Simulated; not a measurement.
```
CELL_PARAMETERS angstrom
     14.00000     0.00000     0.00000
      0.00000    14.00000     0.00000
      0.00000     0.00000     5.27094
ATOMIC_POSITIONS crystal
  Pt 0.70777 0.50000 0.00000
  Pt 0.42009 0.65872 0.00002
  Pt 0.38244 0.49999 0.24948
  Pt 0.57767 0.59334 0.25550
  Pt 0.42712 0.65824 0.50001
  Pt 0.57763 0.40671 0.25527
  Pt 0.57763 0.59329 0.74473
  Pt 0.42712 0.34176 0.49999
  Pt 0.57767 0.40666 0.74450
  Pt 0.38244 0.50001 0.75052
  Pt 0.42009 0.34128 0.99998
```

Computed with PBE (plane waves to 420 eV, PAW). Mesh 1×1×8. No spin polarisation, so a magnetic state wasn't tested. One-dimensional cell, axes of neighbouring images 14 Å apart. A hypothetical model. Symmetry and one short period hold its shape; lower forms weren't sought. Pairing along the axis, which can open a gap, is among the distortions not tried. Values not marked SOC lack spin–orbit coupling. On relaxing, bonds broke or formed, so the name tells the start alone. Buckling under compression is shut out by symmetry and the short period.

Question: Give the properties of this body.

Answer: 
```
Property                                                                                                            Result
--------------------------------------------------------------------  ----------------------------------------------------
largest distance between nuclei across the axis                                                                     4.60 Å
PBE gap                                                                                               none (under 0.01 eV)
crossings of the Fermi level between Γ and the zone edge (49 points)  7, each for both spins (ideal conductance 7 × 2e²/h)
axial stiffness dF/dε                                                                                               110 nN
```
